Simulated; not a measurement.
Start of a relaxation of (AlP)12/(GaP)3 zinc blende (111) superlattice on GaAs:

```xyz
30
Lattice="4.0631 0.0000 0.0000 -2.0315 3.5187 0.0000 0.0000 0.0000 46.2176" Properties=species:S:1:pos:R:3 pbc="T T T"
Al     0.0000     0.0000     0.0000
P      0.0000     0.0000     2.3109
Al     0.0000     2.3458     3.0812
P      0.0000     2.3458     5.3921
Al     2.0315     1.1729     6.1623
P      2.0315     1.1729     8.4732
Al     0.0000     0.0000     9.2435
P      0.0000     0.0000    11.5544
Al     0.0000     2.3458    12.3247
P      0.0000     2.3458    14.6356
Al     2.0315     1.1729    15.4058
P      2.0315     1.1729    17.7167
Al     0.0000     0.0000    18.4870
P      0.0000     0.0000    20.7979
Al     0.0000     2.3458    21.5682
P      0.0000     2.3458    23.8791
Al     2.0315     1.1729    24.6494
P      2.0315     1.1729    26.9602
Al     0.0000     0.0000    27.7305
P      0.0000     0.0000    30.0414
Al     0.0000     2.3458    30.8117
P      0.0000     2.3458    33.1226
Al     2.0315     1.1729    33.8929
P      2.0315     1.1729    36.2037
Ga     0.0000     0.0000    36.9740
P      0.0000     0.0000    39.2849
Ga     0.0000     2.3458    40.0552
P      0.0000     2.3458    42.3661
Ga     2.0315     1.1729    43.1364
P      2.0315     1.1729    45.4473
```

Method: PBE (plane waves to 420 eV, PAW). Spin–orbit coupling is left out. Its k-point mesh 9×9×1, Fermi–Dirac width 0.01 eV.

Held fixed: cell quantities a, b, angles; free forces relaxed under 0.02 eV/Å.

Question: What does it relax into, and how much energy is released?

Answer: The energy falls by 0.331 eV, and the end has space group P3m1, which the start had and the run cannot lower.

```xyz
30
Lattice="4.0631 0.0000 0.0000 -2.0315 3.5187 0.0000 0.0000 0.0000 46.7570" Properties=species:S:1:pos:R:3 pbc="T T T"
Al     0.0000     0.0000    -0.0129
P      0.0000     0.0000     2.3759
Al     0.0000     2.3458     3.1036
P      0.0000     2.3458     5.4907
Al     2.0315     1.1729     6.2183
P      2.0315     1.1729     8.6054
Al     0.0000     0.0000     9.3330
P      0.0000     0.0000    11.7202
Al     0.0000     2.3458    12.4479
P      0.0000     2.3458    14.8350
Al     2.0315     1.1729    15.5627
P      2.0315     1.1729    17.9499
Al     0.0000     0.0000    18.6776
P      0.0000     0.0000    21.0647
Al     0.0000     2.3458    21.7924
P      0.0000     2.3458    24.1796
Al     2.0315     1.1729    24.9072
P      2.0315     1.1729    27.2944
Al     0.0000     0.0000    28.0221
P      0.0000     0.0000    30.4092
Al     0.0000     2.3458    31.1368
P      0.0000     2.3458    33.5242
Al     2.0315     1.1729    34.2472
P      2.0315     1.1729    36.6288
Ga     0.0000     0.0000    37.3700
P      0.0000     0.0000    39.7575
Ga     0.0000     2.3458    40.4942
P      0.0000     2.3458    42.8833
Ga     2.0315     1.1729    43.6248
P      2.0315     1.1729    46.0222
```
